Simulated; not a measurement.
Problem. Name crystals whose logarithmic mean phonon energy lies between 13.7 and 21 meV and whose mean free path at 300 K lies between 10.3 and 16.1 nm, by PBEsol, DFPT electron-phonon coupling, linearised Boltzmann equation run with an electronic-structure code.

Solution. Many crystals can fit; among those computed here:
- HfW$_{2}$ (Fd-3m): 16.4 meV, 15.3 nm
- ScPd3 (Pm-3m): 14.0 meV, 14.8 nm
- SnAs (Fm-3m): 13.8 meV, 12.4 nm
- NiSi$_{2}$ (Fm-3m): 19.2 meV, 13.5 nm
- HfTc (Pm-3m): 17.5 meV, 11.2 nm

Metals; harmonic phonons alone scatter; means over directions. The mean free path is weighted by the current that each state carries. Halving the electron mesh moves these values by up to 5 %; q meshes are mostly untested. Some of the runs warned that the eigensolver left states short of its tolerance. Spin-orbit coupling is left out.

Formula and space group known from diffraction (Crystallography Open Database), not checked to be the room-temperature form: HfTc (Pm-3m), HfW2 (Fd-3m), ScPd3 (Pm-3m), SnAs (Fm-3m). Treated as nonmagnetic (a ferromagnetic start lost its moment, other orders weren't tried): NiSi2 (Fm-3m). The missing spin-orbit coupling matters most for HfTc (Pm-3m), HfW2 (Fd-3m).
